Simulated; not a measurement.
**Unnamed-code run on SrCd (Pm-3m, 2 atoms in the cell): self-consistent single point**

Computed with PBEsol, PAW files made with PBE (plane waves; the unnamed code).

The input file:

Unnamed-code input:
```yaml
# SrCd
crystal:
  lattice:
    - [4.06670400, 0.00000000, 0.00000000]
    - [0.00000000, 4.06670400, 0.00000000]
    - [0.00000000, 0.00000000, 4.06670400]
  atoms:
    - { symbol: Sr, position: [0.50000000, 0.50000000, 0.50000000] }
    - { symbol: Cd, position: [0.00000000, 0.00000000, 0.00000000] }
kpoints:
  mp_grid: { grid: [11, 11, 11] }
hamiltonian:
  xc: pbesol
  pseudopotentials: { paw: { folder: ./paw }, kind: paw }
scf:
  occupations: { method: fermi_dirac, width: 0.1 }
output:
  forces: true
  eigenvalues: true
  stress: true
```

Output (repeated stretches shortened):

```
WARN basis.ecutwfc = 420 eV, the default
Pseudopotentials: kind: paw
Pseudopotential: Sr, paw, valence charge 10
Pseudopotential: Cd, paw, valence charge 20
Crystal: 2 atoms, lattice volume = 67.255 Å³
Basis set: ecut = 420 eV, 1357 PW (Γ), exchange–correlation on 60×60×60 points (8 copies of the dense FFT grid, shifted against one another)
Bands: 19, of which v1, the nominal top of the filled ones, is band 15 counted from 1 (14 counted from 0)
Symmetry: 48 space group operations
Space group: Pm-3m (ITA 221), of the structure as read, at distance tolerance 4.1e-5 Å
k-points: 56 of 1331
PAW frozen core: Sr, regenerated for the run's functional, and the local potential with it
PAW frozen core: Cd, regenerated for the run's functional, and the local potential with it
Initial density: superposition of atomic densities (chi_scale 0.1, normalization cell, long waves kept (reshape's long-wave potential 0.00 eV rms))
Initial wavefunctions: pseudopotential atomic-orbital guess
Eigensolver: davidson
Functional: x = pbesol(κ = 0.804, μ = 0.12345679012345678), c = pbesol(β = 0.046)
SCF iter   1: F=—  HF=-11678.237475 eV  |F-HF|=—  |Δ(HF+E_count)|=         —  Δρ=5.82e-2  dr2=3.75e0  ethr=3.10e-3  ⟨swp⟩=7.7  Hψ=6025  notcnv=0
all-band conjugate gradients solve this SCF's bands
preconditioner: auto → Kerker (q_TF=auto, 2.385 Å⁻¹)
SCF iter   2: F=—  HF=-11677.271891 eV  |F-HF|=—  |Δ(HF+E_count)|=   9.66e-1  Δρ=1.99e-2  dr2=6.64e-1  ethr=3.10e-3  ⟨swp⟩=2.8  Hψ=2586  notcnv=0
SCF iter   3: F=—  HF=-11677.058796 eV  |F-HF|=—  |Δ(HF+E_count)|=   2.13e-1  Δρ=9.58e-3  dr2=1.74e-1  ethr=2.21e-3  ⟨swp⟩=2.4  Hψ=1730  notcnv=0
SCF iter   4: F=—  HF=-11676.993205 eV  |F-HF|=—  |Δ(HF+E_count)|=   6.56e-2  Δρ=2.77e-3  dr2=7.10e-3  ethr=5.79e-4  ⟨swp⟩=2.8  Hψ=1734  notcnv=0
SCF iter   5: F=—  HF=-11676.991514 eV  |F-HF|=—  |Δ(HF+E_count)|=   1.69e-3  Δρ=6.35e-4  dr2=3.10e-4  ethr=2.37e-5  ⟨swp⟩=2.6  Hψ=2115  notcnv=0
SCF iter   6: F=—  HF=-11676.991554 eV  |F-HF|=—  |Δ(HF+E_count)|=   4.03e-5  Δρ=1.70e-4  dr2=2.84e-5  ethr=1.03e-6  ⟨swp⟩=2.4  Hψ=1714  notcnv=0
SCF iter   7: F=—  HF=-11676.991556 eV  |F-HF|=—  |Δ(HF+E_count)|=   2.21e-6  Δρ=3.63e-5  dr2=9.89e-7  ethr=9.47e-8  ⟨swp⟩=2.0  Hψ=1632  notcnv=0
SCF iter   8: F=-11676.991556 eV  HF=-11676.991556 eV  |F-HF|=1.50e-8  |Δ(HF+E_count)|=   2.14e-7  Δρ=9.37e-6  dr2=5.57e-8  ethr=3.33e-10  ⟨swp⟩=8.4  Hψ=5579  notcnv=0
SCF 1 converged in 8 iterations: F = -11676.991556 eV  dr2 = 5.57e-8
SCF converged after 8 iterations
Free energy (F): -11676.991556 eV
Harris-Foulkes:  -11676.991556 eV  (|F-HF|=1.50e-8)
Internal energy: -11676.939782 eV  (E = F + TS)
E sigma→0 (E₀):  -11676.965669 eV
Entropy (-TS):   -0.051775 eV (-25.887 meV/atom)
Fermi energy:    8.551069 eV
--- Per-component energies (eV) ---
  E_band       = -600.865045
  E_kinetic    = 672.206929
  E_local      = -4576.693136  (includes V_loc(G=0)·N_el)
  E_nonlocal   = 355.211077
  E_hartree    = 1948.011458
  E_xc         = -328.467469
  E_vxc        = -350.010932  (∫ρ·V_xc dr)
  E_paw        = -6668.154971  (= ΣΔE_a)
  E_vpaw       = -597.594368  (= ΣTr[D̂ρ^β])
  E_aug_tail   = 0.000321  (compensation charges beyond the density's cutoff)
  E_ewald      = -3079.530300
  E_core_change = 0.476309  (= ΣΔE_core)
  E_smearing   = -0.051775  (= −TS)
  E_closure    = -0.000000  (closes the sum)
  Σ components = -11676.991556   (vs F -11676.991556, Δ=0.00e0)
--- Forces (eV/Å), atoms counted from 1 ---
  atom   1  Sr    -0.00000000     0.00000000     0.00000000
  atom   2  Cd    -0.00000000     0.00000000     0.00000000
  max |Σ_I F_I| component: 6.34e-30 eV/Å
--- Stress (GPa, compression-positive) ---
       -1.546420       0.000000       0.000000
        0.000000      -1.546420       0.000000
        0.000000       0.000000      -1.546420
  P = ⅓ Tr σ = -1.5464 GPa (-15.464 kbar)
  The stress holds the Pulay correction. Without it, at fixed plane waves, as pw.x and ABINIT print it: P = -1.5563 GPa
--- Band table (eV; the first three rows and the last of 56) ---
  k-point 0: bands = ["-93.9383", "-55.0054", "-55.0054", "-55.0054", "-27.1934", "-9.1505", "-9.1505", "-9.1505", "0.0245", "0.0245", "0.1552", "0.1552", "0.1552", "2.8877", "9.9152", "9.9152", "12.3962", "12.3962", "12.3962"]
  k-point 1: bands = ["-93.9382", "-55.0054", "-55.0054", "-55.0054", "-27.1927", "-9.1666", "-9.1493", "-9.1493", "0.0264", "0.0367", "0.1528", "0.1528", "0.1560", "2.9799", "9.7553", "9.9418", "12.1333", "12.1333", "12.1627"]
  k-point 2: bands = ["-93.9382", "-55.0055", "-55.0054", "-55.0054", "-27.1906", "-9.2095", "-9.1461", "-9.1461", "0.0314", "0.0692", "0.1464", "0.1464", "0.1582", "3.2517", "9.1482", "10.0164", "11.6764", "11.6764", "12.1096"]
  k-point 55: bands = ["-93.9382", "-55.0057", "-55.0057", "-55.0057", "-27.1654", "-9.2921", "-9.2919", "-9.2919", "0.0765", "0.0809", "0.0809", "0.2699", "0.2699", "7.0783", "7.9254", "7.9254", "8.5746", "12.6043", "12.7631"]
```

The run converged in 8 iterations.

The starting cell comes from a database of computed structures (which also holds hypothetical and non-ambient phases and stackings), without a prior relaxation at this level. Its lattice was rescaled by a random factor within 2.5 % of one. The unnamed code's pressure includes its estimate of the finite-basis (Pulay) stress.
